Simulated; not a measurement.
## PBE against r2SCAN: Ag, biaxial strain +4.88 %, plane normal [001], relaxed out of plane

The parent structure is Ag in the fcc (Cu type) structure (space group Fm-3m, No. 225; a = 4.1483 Å; relaxed with 0.1 eV smearing). Axes: x, y, z lie along the cube axes.

(Cell as relaxed with PBE.)

Levels (PAW): PBE (420 eV, no spin-orbit coupling); r2SCAN (500 eV, no SOC).

Each level relaxes its own structure.

```csv
base,PBE,r2SCAN
volume per atom,17.85 Å³,17.28 Å³
lattice parameter a,4.148 Å,4.104 Å
band gap,zero,zero
```

It is then changed as follows: biaxial strain +4.88 %, plane normal [001], relaxed out of plane (Cartesian); in-plane vectors clamped, the third vector and the atoms free.

```csv
quantity,PBE,r2SCAN
shortest interatomic distance,2.900 Å,?
mean in-plane stress (compression positive),-1.8 GPa,?
```

Problem. Given the PBE results, estimate those of r2SCAN.

Solution. 
- shortest interatomic distance, r2SCAN: 2.869 Å
- mean in-plane stress (compression positive), r2SCAN: -1.9 GPa

PBE's shortest interatomic distance lies 0.031 Å above r2SCAN's (1.1 %); PBE's in-plane stress lies 0.16 GPa above r2SCAN's. Neither level is exact; r2SCAN is the comparison here, not a measurement.

Whether these cells are dynamically stable was not tested.
